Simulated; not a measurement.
This concerns the energy of one form of Ge over another. The value is E(A) − E(B), in meV per atom.

A: Ge (Fd-3m), 34 atoms in the cell; this is the guest-free type-II clathrate framework, built by hand and then relaxed, k-point mesh 4×4×4 on the run's own vectors.
```xyz
34
Lattice="0.0000 7.7327 7.7327 7.7327 0.0000 7.7327 7.7327 7.7327 0.0000" Properties=species:S:1:pos:R:3 pbc="T T T"
Ge    11.5990    11.5990    11.5990
Ge     7.7327     7.7327     7.7327
Ge    13.0195    13.0195    13.0195
Ge     6.3122     6.3122     6.3122
Ge    13.0195    10.1785    10.1785
Ge     9.1532     9.1532     6.3122
Ge    10.1785    13.0195    10.1785
Ge     6.3122     9.1532     9.1532
Ge    10.1785    10.1785    13.0195
Ge     9.1532     6.3122     9.1532
Ge     7.8062    10.7089    12.4891
Ge    12.4891     7.8062    10.7089
Ge    10.7089    12.4891     7.8062
Ge    11.5255     6.8426     8.6228
Ge     6.8426     8.6228    11.5255
Ge     8.6228    11.5255     6.8426
Ge    15.3919    12.4891    12.4891
Ge    10.7089    15.3919    10.7089
Ge    12.4891    10.7089     7.8062
Ge    11.5255     8.6228     6.8426
Ge     6.8426     6.8426     3.9398
Ge     8.6228     3.9398     8.6228
Ge     7.8062    12.4891    10.7089
Ge    12.4891    15.3919    12.4891
Ge    10.7089    10.7089    15.3919
Ge     3.9398     6.8426     6.8426
Ge     8.6228     8.6228     3.9398
Ge     6.8426    11.5255     8.6228
Ge    15.3919    10.7089    10.7089
Ge    10.7089     7.8062    12.4891
Ge    12.4891    12.4891    15.3919
Ge     3.9398     8.6228     8.6228
Ge     8.6228     6.8426    11.5255
Ge     6.8426     3.9398     6.8426
```

B: Ge (diamond, Fd-3m), 2 atoms in the cell, k-point mesh 10×10×10 on the run's own vectors.
```
CELL_PARAMETERS angstrom
      0.00000     2.88099     2.88099
      2.88099     0.00000     2.88099
      2.88099     2.88099     0.00000
ATOMIC_POSITIONS crystal
  Ge 0.50000 0.50000 0.50000
  Ge 0.75000 0.75000 0.75000
```

Plane-wave PAW calculations with the program, its PAW set soft_1, cutoff 420 eV, 500 eV for r2SCAN. The structures are at rest with PBE; other levels are single points on them. HSE06 runs on coarser k-point meshes, mended by the PBE difference between the two meshes. Neutral cells; Fermi-Dirac smearing of at most 0.05 eV in the solids, energies taken to zero width. The lattices are those relaxed with PBE, so at other levels the solids can be strained, which adds to the spread. Larger cells are relaxed from a start prepared with the learned potential CHGNet, on a coarser mesh till forces fall under 0.03 eV/Å, which some starts already meet. A dispersion term (D3(BJ), or D4 for r2SCAN) was computed beside these levels and is taken off wherever the name lacks it. Space groups of crystals are read within 0.01 Å. Nuclei at rest; no vibrational terms. No structure search was made; lower ones may exist.

Problem. Estimate the value that PBE returns for this input.

Solution. 23 meV/atom for A less B, so Ge (diamond, Fd-3m) (B) lies lower.

Problem. What do the other levels give, and how wide is the spread?

Solution. 
```json
[
 {"Level": "r2SCAN", "value (meV/atom)": "44", "less PBE": "21"},
 {"Level": "HSE06", "value (meV/atom)": "31", "less PBE": "8"}
]
```

The levels shown span 21 meV/atom, from PBE (23) to r2SCAN (44). For diamond, the mesh correction to HSE06 (from 6×6×6 to 10×10×10, taken from PBE) is larger than the 8 meV/atom between HSE06 and PBE, so that small difference is uncertain.
